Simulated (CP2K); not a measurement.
Checking a run of CP2K on NaCuO2 (C2/m, 4 atoms in the cell). The aim is a self-consistent single point with DFT PBEsol, GPW, DZVP-MOLOPT-SR-GTH basis, GTH-PBE potentials (GTH_POTENTIALS).

Cell that was meant: a = 3.4600 Å, b = 3.4600 Å, c = 6.1027 Å, α = 118.00°, β = 118.00°, γ = 46.78°.

Part of the input:

```
      EPS_DEFAULT 1E-10
    &END QS
    &MGRID
      CUTOFF 60
      REL_CUTOFF 50
      NGRIDS 5
    &END MGRID
```

Output, abridged:

```
 GLOBAL| Method name                                                        CP2K
   [... lines left out ...]
                        No outer SCF

 Extrapolation method: initial_guess

 Number of electrons:                                                         32
 Number of occupied orbitals:                                                 16
 Number of molecular orbitals:                                                22

 Number of orbital functions:                                                 60
 Number of independent orbital functions:                                     60
 SCF WAVEFUNCTION OPTIMIZATION

  Step     Update method      Time    Convergence         Total energy    Change
     1 NoMix/Diag. 0.20E+00      -     1.84435360      -118.8226843203 -1.19E+02
     2 Broy./Diag. 0.20E+00      -     0.28798249      -119.1192497846 -2.97E-01
     3 Broy./Diag. 0.20E+00      -     0.32968870      -119.2603158307 -1.41E-01
     4 Broy./Diag. 0.20E+00      -     0.09517764      -119.3181895022 -5.79E-02
     5 Broy./Diag. 0.20E+00      -     0.11797357      -118.9703030481  3.48E-01
     6 Broy./Diag. 0.20E+00      -     0.00759004      -118.9354524517  3.49E-02
   [... 13 lines left out ...]
    20 Broy./Diag. 0.20E+00      -     0.00000690      -118.8564625015 -8.26E-06
    21 Broy./Diag. 0.20E+00      -     0.00000298      -118.8564591248  3.38E-06
    22 Broy./Diag. 0.20E+00      -     0.00000247      -118.8564556154  3.51E-06
    23 Broy./Diag. 0.20E+00      -     0.00000094      -118.8564561530 -5.38E-07
  *** SCF run converged in    23 steps ***

  Overlap energy of the core charge distribution:               0.00000019859508
  Self energy of the core charge distribution:               -274.39784367254344
  Core Hamiltonian energy:                                     78.27906134415869
  Hartree energy:                                              98.70709120886366
  Exchange-correlation energy:                                -21.44476523204938
  Smearing free energy correction:                             -0.00000000000000
  Fermi energy:                                                 0.14929421723333

  Total energy:                                              -118.85645615297537
  Total energy (extrapolated to sigma->0):                   -118.85645615297537

   [... lines left out ...]
 STRESS|                        x                   y                   z
 STRESS|      x       -2.05634010945E+07  -4.03958596265E+06  -8.59339190701E+05
 STRESS|      y       -4.03958596265E+06  -1.29724857942E+07  -3.71730225907E+05
 STRESS|      z       -8.59339190701E+05  -3.71730225907E+05  -3.72780825427E+07
 STRESS| 1/3 Trace                                            -2.36046564771E+07
```

### Question
Can these results be used? Check the input.

### Answer
The run is not sound. The fault is a density grid far too coarse for these potentials and this basis. In GPW, CUTOFF sets the real-space grid for the density, not the Gaussian basis. At 60 Ry the grid cannot resolve the density near the nuclei, and energies, forces and above all the stress go wrong. To fix it, restore the cutoff that the potentials need and check convergence. The run converged in 23 iterations without an error; against the sound input the free energy rises by 60.0 eV/atom, the pressure goes from 1.45 to -2360 GPa, the largest force goes from 0.282 to 89.90 eV/Å and the gap on the mesh goes from 0.545 to 0.832 eV.

The sound input it was made from differs as follows (other fixes are possible):
```diff
-      CUTOFF 60
+      CUTOFF 950
```

With that input, the run converged in 17 iterations: free energy E − TS -3474.0504 eV; top of the valence band (on the code's own zero) 3.49 eV; gap on the k-point mesh 0.55 eV; pressure 1.45 GPa; largest force (vector length) 0.282 eV/Å (DFT PBEsol, GPW, DZVP-MOLOPT-SR-GTH basis, GTH-PBE potentials (GTH_POTENTIALS)).

On the sound input: the starting cell comes from a database of published, mostly measured structures (it also holds non-ambient and calculated ones), without a prior relaxation at this level. Values carry the incompleteness of an atom-centred basis. The potentials were made for another functional than the one used.
